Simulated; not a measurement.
## Element substitutions in MoTe2

The reference is MoTe2 in the 2H-MoS2 type structure (space group P6_3/mmc, No. 194; a = 3.434 Å, c = 13.330 Å; layered, stacked along the Cartesian z axis).

Each row replaces one element on all its sites; cell and atoms are relaxed.

Level of theory: DFT with PBEsol-D3(BJ), PAW potentials and a 420 eV plane-wave cutoff, spin-orbit coupling left out.

```json
[
 {"case": "base", "c/a ratio": "3.882", "volume per atom": "22.69 Å³"},
 {"case": "Te → Sb", "c/a ratio": "4.470", "volume per atom": "20.86 Å³"},
 {"case": "Te → P", "c/a ratio": "4.010", "volume per atom": "14.58 Å³"},
 {"case": "Te → Ru", "c/a ratio": "___", "volume per atom": "___"}
]
```

Task: Complete the table.

Result: 
- Te → Ru, c/a ratio: 4.787
- Te → Ru, volume per atom: 13.66 Å³

Whether these cells are dynamically stable was not tested. As relaxed here, MoSb2, MoP2 and MoRu2 are hypothetical phases, not in the database extracts checked. All final runs are without spin polarisation. MoRu2 changed shape or symmetry markedly on relaxing and may have left the parent's structure type. MoSb2 and MoP2 have a high density of states at the Fermi level and may be magnetic at this level. The D3 term's C6 switches between coordination references near this geometry, which can add small steps to energies.
